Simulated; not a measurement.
A geometry from early in the relaxation of a constructed model of the (111)A surface of zinc-blende InP, In-terminated, 2x2 In adatom at T1 (bottom of the slab: 3 H on 4 bottom sites).

```yaml
crystal:
  lattice:
    - [8.42871, 0.00000, 0.00000]
    - [-4.21436, 7.29948, 0.00000]
    - [0.00000, 0.00000, 32.00000]
  atoms:
    - { symbol: P, position: [0.00000, 0.00000, 0.30182] }
    - { symbol: P, position: [0.50000, 0.00000, 0.30182] }
    - { symbol: P, position: [0.00000, 0.50000, 0.30182] }
    - { symbol: P, position: [0.50000, 0.50000, 0.30182] }
    - { symbol: In, position: [0.33333, 0.16667, 0.32871] }
    - { symbol: In, position: [0.83333, 0.16667, 0.32871] }
    - { symbol: In, position: [0.33333, 0.66667, 0.32871] }
    - { symbol: In, position: [0.83333, 0.66667, 0.32871] }
    - { symbol: P, position: [0.33333, 0.16667, 0.40936] }
    - { symbol: P, position: [0.83333, 0.16667, 0.40936] }
    - { symbol: P, position: [0.33333, 0.66667, 0.40936] }
    - { symbol: P, position: [0.83333, 0.66667, 0.40936] }
    - { symbol: In, position: [0.16667, 0.33333, 0.43624] }
    - { symbol: In, position: [0.66667, 0.33333, 0.43624] }
    - { symbol: In, position: [0.16667, 0.83333, 0.43624] }
    - { symbol: In, position: [0.66667, 0.83333, 0.43624] }
    - { symbol: P, position: [0.16667, 0.33333, 0.51689] }
    - { symbol: P, position: [0.66667, 0.33333, 0.51689] }
    - { symbol: P, position: [0.16667, 0.83333, 0.51689] }
    - { symbol: P, position: [0.66667, 0.83333, 0.51689] }
    - { symbol: In, position: [0.00000, 0.00000, 0.54377] }
    - { symbol: In, position: [0.50000, 0.00000, 0.54377] }
    - { symbol: In, position: [0.00000, 0.50000, 0.54377] }
    - { symbol: In, position: [0.50000, 0.50000, 0.54377] }
    - { symbol: P, position: [0.00000, 0.00000, 0.62442] }
    - { symbol: P, position: [0.50000, 0.00000, 0.62442] }
    - { symbol: P, position: [0.00000, 0.50000, 0.62442] }
    - { symbol: P, position: [0.50000, 0.50000, 0.62442] }
    - { symbol: In, position: [0.33333, 0.16667, 0.65130] }
    - { symbol: In, position: [0.83333, 0.16667, 0.65130] }
    - { symbol: In, position: [0.33333, 0.66667, 0.65130] }
    - { symbol: In, position: [0.83333, 0.66667, 0.65130] }
    - { symbol: H, position: [0.00000, 0.00000, 0.25682] }
    - { symbol: H, position: [0.50000, 0.00000, 0.25682] }
    - { symbol: H, position: [0.00000, 0.50000, 0.25682] }
    - { symbol: In, position: [0.33333, 0.16667, 0.74318] }
```

Set-up: 36 atoms, 15.6 Å thick at the start with caps and adatoms; mesh 3x3x1; 0.025 eV smearing; dipole correction on; one frame; held to the start's symmetry, so lower structures may exist; no spin (no spin-polarised run to compare, though such a face may carry moments), no spin-orbit, no U.

Q: Which of the free atoms feel forces over three tenths of the largest in PBE, and what are they? Held atoms (counted from 1): 9, 10, 11, 12, 13, 14, 15, 16.

A: 

```csv
atom,Fx (eV/Å),Fy,Fz
In5,0.00,1.00,-0.18
In7,0.87,-0.50,-0.19
In8,-0.87,-0.50,-0.19
In29,0.00,0.00,0.61
P4,0.00,0.00,-0.33
H33,-0.01,0.01,0.33
H34,0.01,0.01,0.33
H35,0.00,-0.01,0.33
P27,0.00,-0.01,0.31
```
